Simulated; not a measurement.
A structure of (Ru,Ir) alloy cell IrRu7 (hexagonal close-packed start) off equilibrium:

```xyz
32
Lattice="1.3685 -7.1129 -4.3231 -1.3687 7.1131 -4.3234 6.8443 2.3712 4.3234" Properties=species:S:1:pos:R:3 pbc="T T T"
Ir     1.3753    -0.7945    -3.2289
Ir     0.0036     1.5909    -3.2235
Ru     1.3586    -5.5266    -3.2759
Ru     2.7448     6.3206    -3.2093
Ru     2.7609     1.5738    -3.2413
Ru     2.7601     1.5781     1.0763
Ru     1.3547     3.9508    -3.2749
Ru     2.7425    -3.1604    -3.2118
Ru     0.0001     6.3121    -3.2720
Ru     6.8261    -0.7836     1.0824
Ru     5.4623     1.5811     1.0515
Ru     4.1120     3.9626    -3.2701
Ru     4.1071     3.9462     1.1092
Ru     4.1073    -0.7999    -3.2786
Ru     5.4827     6.3305     1.0828
Ru     5.4690     1.5863    -3.2055
Ru     2.7549    -1.5839    -1.0556
Ru     1.3794     0.7904    -1.0413
Ir     1.3674     0.7933    -5.4214
Ru     4.1175     5.5272    -1.0607
Ru     4.1084     0.7719    -1.0888
Ru     4.1238     0.7954    -5.3970
Ir     2.7326     3.1636    -1.0907
Ru     4.1103    -3.9589    -1.0679
Ru     2.7339    -1.5947    -5.4325
Ru    -0.0163     3.1697    -5.4396
Ru     6.8249     0.7937     3.2584
Ru     5.4631     3.1716    -1.0890
Ru     6.8391    -3.9644    -1.0683
Ru     5.4693    -1.5740    -1.1018
Ru     1.3605    -3.9246    -5.3661
Ru     6.8386     0.7833    -1.0956
```

Calculation: PBE (plane waves to 420 eV, PAW). No spin–orbit coupling; the runs are not spin-polarised. Its k-point mesh 5×5×5, Fermi–Dirac width 0.05 eV.

### Question
What forces act on the atoms (eV/Å, in the order given), and what is the pressure?

### Answer
```csv
atom,Fx,Fy,Fz
Ir1,0.017,-0.074,-0.017
Ir2,-0.133,0.045,-0.042
Ru3,-0.013,-0.069,0.352
Ru4,0.099,0.017,-0.434
Ru5,-0.180,0.001,-0.001
Ru6,-0.088,0.043,0.104
Ru7,0.147,0.037,0.279
Ru8,0.065,0.124,-0.234
Ru9,0.023,0.073,0.332
Ru10,0.002,0.003,0.000
Ru11,0.051,-0.148,0.390
Ru12,-0.035,-0.048,0.258
Ru13,-0.092,0.005,-0.234
Ru14,0.035,0.082,0.468
Ru15,-0.111,-0.059,-0.028
Ru16,0.033,-0.148,-0.489
Ru17,-0.098,0.051,-0.250
Ru18,-0.051,-0.009,-0.294
Ir19,0.001,-0.047,-0.131
Ru20,-0.041,0.044,-0.269
Ru21,0.024,0.007,0.102
Ru22,0.020,0.063,-0.091
Ir23,0.109,0.096,0.131
Ru24,0.049,0.071,-0.183
Ru25,-0.032,0.002,0.200
Ru26,0.016,-0.096,0.333
Ru27,0.034,-0.094,-0.113
Ru28,0.110,0.076,-0.028
Ru29,-0.042,0.093,-0.054
Ru30,0.023,0.065,0.277
Ru31,0.005,-0.185,-0.406
Ru32,0.053,-0.020,0.074
```

Pressure: -3.88 GPa.
